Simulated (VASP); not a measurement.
**SnS2: stress against strain**

SnS2 (1T layered, P-3m1, 23.188 Å³/atom and stress up to 0.17 GPa in the relaxed cell, c along z) under an equal strain ε along x and y, with z held. PBEsol in VASP (plane waves, PAW), 480 eV, 10×10×6 Γ-centred mesh, Gaussian smearing 0.05 eV; ions are relaxed, or left where forces stay under 0.02 eV/Å, within the symmetry of each cell. Stress is positive for a compressed cell.

Here s stands for strain and y for stress xx.

```csv
strain (%),stress xx (GPa)
-1.50,2.35
-1.00,1.48
0.00,-0.17
0.50,-0.89
1.00,-1.59
1.50,-2.29
3.00,?
```

Fit y of the 6 rows that show it with a straight line. Means: s 0.083333, y -0.185. About the means, the sum of products is -10.383 and the sum of squares of s is 6.7083; the slope is their ratio. Least squares gives y = -0.056 - 1.5477·s. Residuals (row less fit): 0.084, -0.012, -0.114, -0.060, 0.014, 0.088; standard error 0.089 (degrees of freedom: 4). The slope gives the elastic constants C11 + C12 = 155 ± 3 GPa (± standard error of the fit, which holds the terms cut off).

Question: What does the fit predict for y at s = 3.00, and how far is the calculated value from it?

Answer: y = -0.056 - 1.5477 × 3.0 = -4.699 GPa. The calculation gives -4.10 GPa, 0.599 GPa above the prediction (9.3 % of the range of y in the table). The row lies outside the fitted rows, so this is an extrapolation. From the scatter of the fitted rows alone, a prediction at this place has a standard error of 0.139 GPa, so the miss is 4.3 times that.

A polynomial of degree 2 through the 11 other runs of the series gives -4.07 there, so most of the miss is curvature that the fit leaves out. For SnS2: without a dispersion term in the relaxation, distances and binding between the weakly bound layers, chains or molecules are unreliable, and so is what depends on them. Rows are the converged runs of the series near zero and its far end, less any whose ions stayed unrelaxed beside relaxed ones; series whose fitted rows scatter by over a few per cent of the range, as at a crossing or softening among them, aren't shown in this form. Most that stay on the fit to the last digits aren't either.
